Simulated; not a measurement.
Dielectric-response calculation of a (001) slab of CsPbCl3 (cut from a parent of space group no. 221; 10 atoms in the cell) at several settings

```
CELL_PARAMETERS angstrom
      5.67984     0.00000     0.00000
      0.00000     5.67984     0.00000
      0.00000     0.00000    20.51970
ATOMIC_POSITIONS crystal
  Cs 0.99662 0.00092 0.43056
  Cs 0.99763 0.00049 0.70767
  Pb 0.49984 0.50282 0.29304
  Pb 0.49895 0.49950 0.56893
  Cl 0.00095 0.50071 0.29238
  Cl 0.50550 0.00071 0.29124
  Cl 0.49391 0.49900 0.43018
  Cl 0.99925 0.49577 0.57069
  Cl 0.50642 0.00518 0.56957
  Cl 0.50092 0.49489 0.70735
```

Base: the program with PBEsol, PAW files made with PBE. Its settings: basis.ecutwfc = 420 eV; kpoints.mp_grid.grid = 3 3 1; hamiltonian.xc = pbesol; hamiltonian.pseudopotentials = {kind: paw} (the program's default PAW files); scf.occupations.method = cold; scf.occupations.width = 0.1 eV.

Each line gives the change from the base single point and the result:

- kpoints.mp_grid.grid: 3 3 1 → 5 5 1; scf.occupations.method: cold → fixed; scf.occupations.width: 0.1 eV → default; dielectric: default → true: ε∞, with the response solved on 6×6×1 k-points (xx, yy, zz) of the cell with its vacuum 2.63, 2.63, 1.67; Born charges from the same response (mean of the diagonal, e) Cs 1.06, Cs 1.13, Pb 3.31, Pb 3.12, Cl -1.68, Cl -1.68, Cl -0.98, Cl -1.59, Cl -1.59, Cl -1.09.
- kpoints.mp_grid.grid: 3 3 1 → 2 2 1; scf.occupations.method: cold → fixed; scf.occupations.width: 0.1 eV → default; dielectric: default → true: ε∞, with the response solved on a finer mesh than the 2 2 1 that was set (xx, yy, zz) of the cell with its vacuum 2.63, 2.63, 1.67; Born charges from the same response (mean of the diagonal, e) Cs 1.07, Cs 1.14, Pb 3.31, Pb 3.13, Cl -1.70, Cl -1.70, Cl -0.97, Cl -1.60, Cl -1.60, Cl -1.08.

The starting cell comes from a database of computed structures (which also holds hypothetical and non-ambient phases and stackings), without a prior relaxation at this level. The slab is cut from that crystal, and its faces are unrelaxed. Its atoms were displaced at random. Spin polarisation is off, though cut faces can carry moments; a gap of a slab can lie between surface states. The two faces of this cut differ, and no dipole correction was used.

The response belongs to this unrelaxed cell. Since the program solved it on finer meshes than those set, the close agreement of the two lines doesn't show that a 2 2 1 mesh is enough for ε∞ or Born charges. For the first line, the program estimates errors of up to 0.07 in ε∞ and 0.24 e in the Born charges.

Left out of this page: 1 run of the series stopped by limits of time or memory.

Keys are those of the program.
